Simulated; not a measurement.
This concerns the energy of one form of NaCl2 over another. The value is E(A) − E(B), in meV per atom.

A: NaCl2 (fluorite, Fm-3m), 3 atoms in the cell; this is a structure built by hand that this text hasn't matched to a measured one; metallic (partly filled levels) with PBE, k-point mesh 10×10×10 on the run's own vectors.
```
CELL_PARAMETERS angstrom
      0.00000     3.35784     3.35784
      3.35784     0.00000     3.35784
      3.35784     3.35784     0.00000
ATOMIC_POSITIONS crystal
  Na 0.00000 0.00000 0.00000
  Cl 0.75000 0.75000 0.75000
  Cl 0.25000 0.25000 0.25000
```

B: NaCl2 (Pa-3), 12 atoms in the cell; this is a structure built by hand that this text hasn't matched to a measured one; metallic (partly filled levels) with PBE, k-point mesh 6×6×6 on the run's own vectors.
```yaml
crystal:
  lattice:
    - [6.79885, 0.00000, 0.00000]
    - [0.00000, 6.79885, 0.00000]
    - [0.00000, 0.00000, 6.79885]
  atoms:
    - { symbol: Na, position: [0.00000, 0.50000, 0.50000] }
    - { symbol: Na, position: [0.50000, 0.50000, 0.00000] }
    - { symbol: Na, position: [0.50000, 0.00000, 0.50000] }
    - { symbol: Na, position: [0.00000, 0.00000, 0.00000] }
    - { symbol: Cl, position: [0.38780, 0.11220, 0.88780] }
    - { symbol: Cl, position: [0.61220, 0.88780, 0.11220] }
    - { symbol: Cl, position: [0.11220, 0.88780, 0.38780] }
    - { symbol: Cl, position: [0.88780, 0.11220, 0.61220] }
    - { symbol: Cl, position: [0.88780, 0.38780, 0.11220] }
    - { symbol: Cl, position: [0.11220, 0.61220, 0.88780] }
    - { symbol: Cl, position: [0.61220, 0.61220, 0.61220] }
    - { symbol: Cl, position: [0.38780, 0.38780, 0.38780] }
```

All numbers come from an electronic-structure code, plane waves with PAW, the program's default PAW set, cutoff 500 eV. The structures are at rest with PBE; other levels are single points on them. Neutral cells, run without spin polarisation: NaCl2 has an odd number of electrons per formula unit, so magnetic states, not tried here, may lie lower and change the difference. Fermi-Dirac smearing of at most 0.05 eV in the solids, energies taken to zero width. The lattices are those relaxed with PBE, so at other levels the solids can be strained. A dispersion term (D3(BJ), or D4 for r2SCAN) was computed beside these levels and is taken off wherever the name lacks it. Static lattices, no vibrational contributions. The structures are the rest points that the relaxations reached, not proven lowest.

Problem. Predict the value from r2SCAN.

Solution. 53 meV/atom for A less B, so NaCl2 (Pa-3) (B) lies lower.
